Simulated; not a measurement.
Take Ta in the bcc (W type) structure (space group Im-3m, No. 229; a = 3.282 Å) as the base.

The other end (x = 1) is Re in the bcc (W type) structure (space group Im-3m, No. 229; a model cell, its experimental status unchecked): 14.68 Å³/atom, gap zero; this end may not be an ambient phase.

Computed with PBEsol, PAW, 420 eV (no spin-orbit coupling), earlier PAW set.

Before the change:

- Shortest interatomic distance: 5.371 bohr

It is then changed as follows: a fraction x = 0.75 of the Ta sites is given to Re, ordered in a cell of 4 atoms (starting symmetry Immm) and fully relaxed.

Starting cell:

```yaml
crystal:
  lattice:
    - [0.00000, 0.00000, -3.13679]
    - [-3.13679, 3.13679, 0.00000]
    - [4.70519, 1.56840, 1.56840]
  atoms:
    - { symbol: Re, position: [0.00000, 0.00000, 0.00000] }
    - { symbol: Re, position: [0.50000, 0.50000, 0.00000] }
    - { symbol: Ta, position: [0.25000, 0.75000, 0.50000] }
    - { symbol: Re, position: [0.75000, 0.25000, 0.50000] }
```

What does the calculation give for the mixing energy and shortest interatomic distance after the change?

The mixing energy is -0.27 eV/atom (to 0.01 eV only: unlike meshes or grids) (against an end that may be hypothetical); the shortest interatomic distance falls by 0.324 bohr to 5.047 bohr.

Each cell is one ordered arrangement of few atoms, which overstates ordering effects compared with a random alloy. Stability against distortions was not tested. All final runs are without spin polarisation. This is not the structure that Re has at room temperature and ambient pressure.
